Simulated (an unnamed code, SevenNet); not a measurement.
# Formation enthalpy of Zn3N2 (Ia-3, No. 206; structure not from a measured cell): levels of theory against measurement

Reference value: -0.047 eV/atom (measured, 298 K, no zero-point or thermal correction; as tabulated in Friedrich and Curtarolo (2024), arXiv:2310.18187).

```csv
level (code),value (eV/atom),difference (eV/atom)
SevenNet-0 (SevenNet),0.077,+0.124
LDA (unnamed code),-0.102,-0.055
PBE (unnamed code),0.132,+0.179
PBEsol (unnamed code),0.035,+0.082
PBE-D4 (unnamed code),0.020,+0.067
```

The measured value is too small against the doubts on the comparison for a ranking. One of them is the code: for nitrides, a second code gives formation enthalpies about 0.08 eV per N atom lower than the unnamed code's.

The reference has no zero-point or thermal correction, while the calculations are for a static lattice, so the differences are not the levels' errors alone.  SevenNet-0: a reference is a gas molecule, outside the model's training data. SevenNet-0, LDA, PBE, PBEsol, PBE-D4: the relaxation could not lower the start's symmetry, so the cell can be a saddle point above a distorted one. Each level is taken at its own relaxed cell. The unnamed code's density-functional and Hartree–Fock values are scalar-relativistic unless marked +SOC, with PAW data made under PBE.

Machine-learned potentials (SevenNet-0) are trained on DFT data, which may include these solids.

Differences are worked out from the printed values.

The unnamed code is a quantum-chemistry and plane-wave program.
